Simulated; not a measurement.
For layered BN (P6₃/mmc, No. 194, 4 atoms in the cell; start mp-629015), stacked with boron above boron and nitrogen above ring centres, unlike ordinary h-BN (boron above nitrogen), r²SCAN (PAW) gives:

```
Item                 Result
------------------  -------
lattice constant a  2.500 Å
c axis length       6.954 Å
```

Question: What does HSE06 (plane waves, PAW) give for the same quantities?

Answer: 
- lattice constant a: 2.495 Å (decreases by 0.2 %)
- lattice parameter c: 8.331 Å (increases by 20 %)

Changes are worked out from the printed values.

Unless a cell is named, each level is at its own relaxed cell (r²SCAN 9.41, HSE06 11.23 Å³/atom).

Neither run has a dispersion correction. HSE06 alone lacks the van der Waals attraction that holds the layers together, so its c axis is far too long, while a, set by the bonds within the layers, hardly changes.

Caveats: the relaxation could not lower the start's symmetry, so the cell can be a saddle point above a distorted one (r²SCAN, HSE06). The program's density-functional and Hartree–Fock values are scalar-relativistic unless marked +SOC, with PAW data made under PBE.

A start named mp-… is a Materials Project structure, which need not be a measured phase.
